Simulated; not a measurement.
## A computed series for MgF2: response to strain

The parent structure is MgF₂ in the rutile structure (space group P4_2/mnm, No. 136; a = 4.6984 Å, c = 3.0928 Å). Axes: x, y, z lie along a, b, c of the conventional cell.

Strains are applied to the cell and any free atomic positions relax; under biaxial strain the out-of-plane vector relaxes too.

Method: plane-wave PAW DFT at the PBE level (unnamed code 420 eV), without spin-orbit coupling.

Candidates:
(a) uniaxial strain ε_zz = +3.00 %
(b) biaxial strain −0.51 %, plane normal [001], relaxed out of plane
(c) tensor shear ε_yz = +0.47 %

Before the change:

| Item | Result |
|---|---|
| Band gap | 6.83 eV |

Problem. Order them by band gap, lowest first.

Solution. (a) uniaxial strain ε_zz = +3.00 % (6.60 eV), (c) tensor shear ε_yz = +0.47 % (6.83 eV), (b) biaxial strain −0.51 %, plane normal [001], relaxed out of plane (6.87 eV)

Stability against distortions was not tested.
